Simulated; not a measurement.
This concerns the energy of one form of Hf over another. The value is E(A) − E(B), in meV per atom.

A: Hf (bcc, Im-3m), 1 atom in the cell; this is a structure built by hand that this text hasn't matched to a measured one, k-point mesh 24×24×24 on the run's own vectors.
```yaml
crystal:
  lattice:
    - [-1.77446, 1.77446, 1.77446]
    - [1.77446, -1.77446, 1.77446]
    - [1.77446, 1.77446, -1.77446]
  atoms:
    - { symbol: Hf, position: [0.00000, 0.00000, 0.00000] }
```

B: Hf (hcp, P6₃/mmc), 2 atoms in the cell, k-point mesh 24×24×12 on the run's own vectors.
```
CELL_PARAMETERS angstrom
      3.20427     0.00000     0.00000
     -1.60214     2.77498     0.00000
      0.00000     0.00000     5.07219
ATOMIC_POSITIONS crystal
  Hf 0.33333 0.66667 0.75000
  Hf 0.66667 0.33333 0.25000
```

All numbers come from an electronic-structure code, plane waves with PAW, its PAW set soft_1, cutoff 420 eV, 500 eV for r2SCAN. The structures are at rest with PBE; other levels are single points on them. Neutral cells; Fermi-Dirac smearing of at most 0.10 eV in the solids, energies taken to zero width. The lattices are those relaxed with PBE, so at other levels the solids can be strained, which adds to the spread. A dispersion term (D3(BJ), or D4 for r2SCAN) was computed beside these levels and is taken off wherever the name lacks it. Space groups of crystals are read within 0.01 Å. Static lattices, no vibrational contributions. Spin-orbit coupling is left out. No phonons were computed, so the higher form may be unstable once its symmetry is let go.

### Question
Predict the value from r2SCAN.

### Answer
208 meV/atom for A less B, so Hf (hcp, P6₃/mmc) (B) lies lower.

### Question
List the value at the remaining levels and say how far they part.

### Answer
```json
[
 {"Method": "PBE", "value (meV/atom)": "179", "less r2SCAN": "-29"}
]
```

The levels shown span 29 meV/atom, from PBE (179) to r2SCAN (208).
